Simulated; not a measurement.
# (CdS)n/(HgSe)m (001) superlattices, zinc blende type

Atoms and period relaxed at a fixed in-plane lattice; gaps on the mesh and listed points, where 0.01 eV or less can't be told from zero (a semimetal). Materials are held in the type named, stable or not.

Calculation: PBE (plane waves to 420 eV, PAW). Spin–orbit coupling is left out; with elements this heavy it can move edges by tenths of an eV.

| n/m | in-plane lattice | period (Å) | PBE gap (eV) |
|---|---|---|---|
| (1) 1/5 | CdS | 19.78 | 0.01 |
| (2) 6/6 | CdS | 37.98 | 0.01 |
| (3) 7/1 | CdS | 24.10 | 0.52 |
| (4) 6/6 | HgSe | 35.05 | 0.00 |
